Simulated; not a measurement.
**(ZnS)4/(ZnTe)4 zinc blende (001) superlattice on ZnTe**

A (001) superlattice of 4 double layers of ZnS and 4 of ZnTe (both in the zinc blende type), in-plane lattice that of ZnTe; the cell holds Zn8S4Te4. Offsets are the edge of ZnTe less that of ZnS.

Methods: PBE (plane waves to 420 eV, PAW); HSE06 (plane waves to 420 eV, PAW). Geometries and values that name no level are of the first. Spin–orbit coupling is left out; with elements this heavy it can move edges by tenths of an eV. Its k-point mesh 6×6×1, Fermi–Dirac width 0.01 eV. HSE06 ran on meshes of its own (5×5×4, 5×5×3); its edges and gaps are taken over the mesh and over extra points off it, mostly where PBE has its edges.

| Item | Result |
|---|---|
| period | 21.40 Å |
| in-plane lattice vector | 4.370 Å |
| strain of bulk ZnS held on this lattice, in plane and along the normal | +13.53 %, then -17.06 % |
| PBE gap of the superlattice over the mesh and listed points off it | 0.98 eV |
| valence offset, ZnTe less ZnS (PBE) | +0.46 eV |
| conduction offset, ZnTe less ZnS (PBE) | +0.48 eV |
| alignment (PBE) | type II (staggered) |
| valence offset, ZnTe less ZnS (HSE06 edges on the PBE line-up) | +0.62 eV |
| conduction offset, ZnTe less ZnS (HSE06 edges on the PBE line-up) | +0.51 eV |
| alignment (HSE06 edges on the PBE line-up) | type II (staggered) |

```xyz
16
Lattice="4.3699 0.0000 0.0000 0.0000 4.3699 0.0000 0.0000 0.0000 21.3973" Properties=species:S:1:pos:R:3 pbc="T T T"
Zn     0.0000     0.0000     0.2038
S      2.1850     0.0000     1.3698
Zn     2.1850     2.1850     2.5016
S      0.0000     2.1850     3.6234
Zn     0.0000     0.0000     4.7523
S      2.1850     0.0000     5.8811
Zn     2.1850     2.1850     7.0029
S      0.0000     2.1850     8.1348
Zn     0.0000     0.0000     9.3008
Te     2.1850     0.0000    10.8311
Zn     2.1850     2.1850    12.3650
Te     0.0000     2.1850    13.9086
Zn     0.0000     0.0000    15.4509
Te     2.1850     0.0000    16.9933
Zn     2.1850     2.1850    18.5369
Te     0.0000     2.1850    20.0708
```
